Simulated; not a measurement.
How the band gap of MgSe (P6₃mc, No. 186, 4 atoms in the cell; start mp-1018040; a measured phase of this formula has another space group) moves with the method

No measured value is used here.

| level (code) | value (eV) | cell (Å³/atom) |
|---|---|---|
| LDA | 2.55 (direct) | 25.30 |
| PBEsol | 2.52 (direct) | 26.15 |
| PBEsol+SOC | 2.42 (direct) | 26.15 |
| r²SCAN | 3.36 (direct) | 26.30 |
| r²SCAN+SOC | 3.27 (direct) | 26.15 |
| r²SCAN+rVV10 | 3.33 (direct) | 26.04 |
| HSE06 | 3.65 (direct) | 26.15 |
| HSE06+SOC | 3.54 (direct) | 26.15 |
| PBE0 | 4.29 (direct) | 26.15 |
| r²SCAN0 | 4.69 (direct) | 26.15 |
| G0W0@PBEsol | 4.16 (direct) | 26.15 |
| G0W0@PBEsol+SOC | 4.05 | 26.15 |

Computed values are for a static lattice. Levels without +SOC have no spin–orbit coupling; where heavier elements are present it shifts gaps, mostly down, and can invert bands.  HSE06, PBE0, r²SCAN0: the gap is read on the k mesh or supercell of the run alone and can be too large. G0W0@PBEsol+SOC: spin–orbit coupling enters as the shift of the gap found with a semilocal functional. Values are at the PBEsol cell; LDA at the level's own relaxed cell; PBEsol at the level's own equilibrium cell; r²SCAN at the level's own relaxed cell; r²SCAN+rVV10 at the level's own equilibrium cell. Cutoffs and k meshes differ between the levels. The program's density-functional and Hartree–Fock values are scalar-relativistic unless marked +SOC, with PAW data made under PBE.

A start named mp-… is a Materials Project structure, which need not be a measured phase.

The program is a first-principles code.
